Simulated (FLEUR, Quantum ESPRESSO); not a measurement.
A FLEUR input for a self-consistent single point of LuIn₃ (Pm-3m, 4 atoms in the cell) (DFT, PBEsol, all-electron FLAPW (FLEUR), scalar-relativistic valence):

Input of the input generator:

```
scf LuIn3
&input film=f /
8.6434561159 0.0000000000 0.0000000000
0.0000000000 8.6434561159 0.0000000000
0.0000000000 0.0000000000 8.6434561159
1.0
1.0 1.0 1.0

4
71 0.0000000000 0.0000000000 0.0000000000
49 0.5000000000 0.0000000000 0.5000000000
49 0.0000000000 0.5000000000 0.5000000000
49 0.5000000000 0.5000000000 0.0000000000

&comp jspins=1 /
&exco xctyp='PBEs' /
&kpt div1=6 div2=6 div3=6 gamma=t /
&end /
```

```xml
<?xml version="1.0" encoding="UTF-8" standalone="no"?>
<fleurInput fleurInputVersion="0.39">
   <comment>
      scf LuIn3                                                                                           
   </comment>
   <calculationSetup>
      <cutoffs Kmax="3.8" Gmax="15.2" GmaxXC="15.2" numbands="0"/>
      <scfLoop itmax="100" minDistance="0.00001" maxIterBroyd="15" imix="Anderson" alpha="0.05" precondParam="0.0" spinf="2.0"/>
      <coreElectrons ctail="T" frcor="F" kcrel="0" coretail_lmax="0"/>
      <xcFunctional name="PBEs" relativisticCorrections="F"/>
      <magnetism jspins="1"/>
      <soc l_soc="F" theta="0.0" phi="0.0" spav="F"/>
      <expertModes spex="0" secvar="F"/>
      <geometryOptimization l_f="T" forcealpha="1.0" forcemix="BFGS" epsdisp="0.00001" epsforce="0.00001"/>
      <ldaU l_linMix="F" mixParam="0.05" spinf="1.0"/>
   </calculationSetup>
   <cell>
      <bzIntegration valenceElectrons="64.0" mode="hist" fermiSmearingEnergy="0.00183747">
         <kPointListSelection listName="default-1"/>
         <!-- k-points included here -->
         <xi:include xmlns:xi="http://www.w3.org/2001/XInclude" href="kpts.xml"> </xi:include>
      </bzIntegration>
      <!-- symmetry operations included here -->
      <xi:include xmlns:xi="http://www.w3.org/2001/XInclude" href="sym.xml"> </xi:include>
      <bulkLattice scale="1.0">
         <bravaisMatrix>
            <row-1>    8.6434561158999994     0.0000000000000000     0.0000000000000000</row-1>
            <row-2>    0.0000000000000000     8.6434561158999994     0.0000000000000000</row-2>
            <row-3>    0.0000000000000000     0.0000000000000000     8.6434561158999994</row-3>
         </bravaisMatrix>
      </bulkLattice>
   </cell>
   <atomSpecies>
      <species name="Lutetium (Lu)" element="Lu" atomicNumber="71">
         <mtSphere radius="2.68" gridPoints="925" logIncrement="0.014"/>
         <atomicCutoffs lmax="10" lnonsphr="8"/>
         <electronConfig flipSpins="F">
            <coreConfig>(1s1/2) (2s1/2) (2p1/2) (2p3/2) (3s1/2) (3p1/2) (3p3/2) (4s1/2) (3d3/2) (3d5/2) (4p1/2) (4p3/2) (4d3/2) (4d5/2)</coreConfig>
            <valenceConfig>(5s1/2) (5p1/2) (5p3/2) (6s1/2) (4f5/2) (4f7/2) (5d3/2) (5d5/2)</valenceConfig>
            <stateOccupation state="(5d3/2)" spinUp="0.2" spinDown="0.2"/>
            <stateOccupation state="(5d5/2)" spinUp="0.3" spinDown="0.3"/>
         </electronConfig>
         <energyParameters s="6" p="6" d="5" f="4"/>
         <lo type="SCLO" l="0" n="5" eDeriv="0"/>
         <lo type="SCLO" l="1" n="5" eDeriv="0"/>
      </species>
      <species name="Indium (In)" element="In" atomicNumber="49">
         <mtSphere radius="2.68" gridPoints="925" logIncrement="0.014"/>
         <atomicCutoffs lmax="10" lnonsphr="8"/>
         <electronConfig flipSpins="F">
            <coreConfig>(1s1/2) (2s1/2) (2p1/2) (2p3/2) (3s1/2) (3p1/2) (3p3/2) (4s1/2) (3d3/2) (3d5/2) (4p1/2) (4p3/2)</coreConfig>
            <valenceConfig>(5s1/2) (4d3/2) (4d5/2) (5p1/2) (5p3/2)</valenceConfig>
            <stateOccupation state="(5p1/2)" spinUp="0.1666666666667" spinDown="0.1666666666667"/>
            <stateOccupation state="(5p3/2)" spinUp="0.3333333333333" spinDown="0.3333333333333"/>
         </electronConfig>
         <energyParameters s="5" p="5" d="5" f="4"/>
         <lo type="SCLO" l="2" n="4" eDeriv="0"/>
      </species>
   </atomSpecies>
   <atomGroups>
      <atomGroup species="Lutetium (Lu)">
         <relPos label="                   1">.0000000000 .0000000000 .0000000000</relPos>
         <force calculate="T" relaxXYZ="TTT"/>
      </atomGroup>
      <atomGroup species="Indium (In)">
         <relPos label="                   2">1.000/2.000 .0000000000 1.000/2.000</relPos>
         <relPos label="                   3">.0000000000 1.000/2.000 1.000/2.000</relPos>
         <relPos label="                   4">1.000/2.000 1.000/2.000 .0000000000</relPos>
         <force calculate="T" relaxXYZ="TTT"/>
      </atomGroup>
   </atomGroups>
   <output dos="F" band="F" slice="F">
      <checks vchk="F" cdinf="F"/>
      <bandDOS minEnergy="-.5*Htr" maxEnergy="0.5*Htr" sigma="0.015" storeEVData="T"/>
      <vacuumDOS vacdos="F" integ="F" star="F" nstars="0" locx1="0.0" locy1="0.0" locx2="0.0" locy2="0.0" nstm="0" tworkf="0.0"/>
      <unfoldingBand unfoldBand="F" supercellX="1" supercellY="1" supercellZ="1"/>
      <plotting iplot="0" polar="F">
         <plot TwoD="T" vec1="  1.0  0.0  0.0" vec2="  0.0  1.0  0.0" vec3="  0.0  0.0  1.0" zero="  0.0  0.0  0.0" file="plot"/>
      </plotting>
      <chargeDensitySlicing numkpt="0" minEigenval="0.0" maxEigenval="0.0" nnne="0" pallst="F"/>
      <specialOutput eonly="F"/>
      <magneticCircularDichroism mcd="F" energyLo="-10.0" energyUp="0.0"/>
   </output>
  <!-- We include the file relax.xml here to enable relaxations (see documentation) -->
  <xi:include xmlns:xi="http://www.w3.org/2001/XInclude" href="relax.xml"> <xi:fallback/> </xi:include>
</fleurInput>
```

Problem. Give the Quantum ESPRESSO input for the same structure, mesh, smearing and functional.

Solution. One input that does it (others would too):

```fortran
&CONTROL
   calculation = 'scf'
   prefix = 'LuIn3'
   outdir = './tmp/'
   pseudo_dir = './'
   tprnfor = .true.
   tstress = .true.
/
&SYSTEM
   ibrav = 1
   celldm(1) = 8.6434561159
   nat = 4
   ntyp = 2
   ecutwfc = 50
   ecutrho = 400
   occupations = 'smearing'
   smearing = 'fd'
   degauss = 0.0036749
   input_dft = 'pbesol'
/
&ELECTRONS
   conv_thr = 1.0d-10
   mixing_beta = 0.5
/
ATOMIC_SPECIES
Lu   174.9668  Lu.pbe-spdn-rrkjus_psl.1.0.0.UPF
In   114.8180  In.pbe-dn-rrkjus_psl.1.0.0.UPF
ATOMIC_POSITIONS {alat}
Lu    0.0000000000    0.0000000000    0.0000000000
In    0.5000000000    0.0000000000    0.5000000000
In    0.0000000000    0.5000000000    0.5000000000
In    0.5000000000    0.5000000000    0.0000000000
K_POINTS {automatic}
6 6 6  0 0 0
```

Basis, cutoffs, solver keys and any potentials are the target program's own. This input uses DFT, PBEsol, plane waves, PSlibrary ultrasoft (PBE) pseudopotentials.

The starting cell comes from a database of computed structures (which also holds hypothetical and non-ambient phases and stackings), without a prior relaxation at this level.
